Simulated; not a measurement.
ScCl3 (R-3, No. 148) was calculated with r²SCAN-D4 (plane waves, PAW).

Numerical settings: plane-wave cutoff 500 eV, 8×8×8 k mesh, gaussian smearing 0.02 eV, scalar-relativistic PAW data made under PBE.

Cell (relaxed at this level):

ScCl3 has the trigonal space group R-3, hexagonal axes (No. 148), Pearson symbol hR8. Conventional cell: a = 6.3711 Å, b = 6.3711 Å, c = 17.8004 Å, α = 90.00°, β = 90.00°, γ = 120.00°. Sc on 6c is surrounded by 6 Cl at 2.488 Å (octahedral). Cl on 18f has 2 Sc at 2.488 Å (bent). (Neighbours: up to the widest gap in distance over summed covalent radii, below 1.35, at either atom; cation-cation and far metal-metal contacts left out.)
(The calculation used a cell of 8 atoms; values per cell refer to that cell.)

Problem. What does this level give for the band gap?

Solution. 
band gap: 4.16 eV (on the SCF k mesh)

Static lattice: no zero-point or thermal effects.
